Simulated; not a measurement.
The parent structure is KBr in the rock salt structure (space group Fm-3m, No. 225; a = 6.706 Å). Axes: x, y, z lie along the cube axes.

Level of theory: PBE, PAW, cutoff 420 eV, spin-orbit coupling left out.

Free-standing slabs (2 atom(s) a layer) normal to the z axis with 15 Å of vacuum; in-plane cell held at bulk.

One change was made to it. Results:

| quantity | base | after |
|---|---|---|
| band gap | 4.31 eV | 4.37 eV |
| gap character | – | direct at Γ |
| shortest interatomic distance | 3.353 Å | 3.311 Å |

Q: Which change produced these results?
(A) 5 layers
(B) 2 layers
(C) 1 layer
(D) 6 layers

A: B, 2 layers. For comparison, the band gap in the other runs: 6 layers gives 4.31 eV; 1 layer gives 4.18 eV; 5 layers gives 4.32 eV.

Whether these cells are dynamically stable was not tested. Labels are those of the standard path for the cell's own space group.
